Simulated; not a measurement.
For Hg (R-3m, No. 166), PBEsol (plane waves, PAW) gives:

- lattice constant a = 3.571 Å
- c axis length = 6.507 Å
- cohesive energy = 0.57 eV/atom

### Question
What does HSE06 (plane waves, PAW) give for the same quantities?

### Answer

- lattice constant a: 3.676 Å (grows by 2.9 %)
- lattice parameter c: 6.783 Å (increases by 4.2 %)
- cohesive energy: 0.19 eV/atom (falls by 0.38 eV/atom)

Changes are worked out from the printed values.

Unless a cell is named, each level is at its own relaxed cell (PBEsol 23.95, HSE06 26.46 Å³/atom).

Levels without +SOC leave out spin–orbit coupling, which shifts energies and cells of such heavy elements.

Caveats: the relaxation could not lower the start's symmetry, so the cell can be a saddle point above a distorted one (PBEsol, HSE06). The program's density-functional and Hartree–Fock values are scalar-relativistic unless marked +SOC, with PAW data made under PBE.
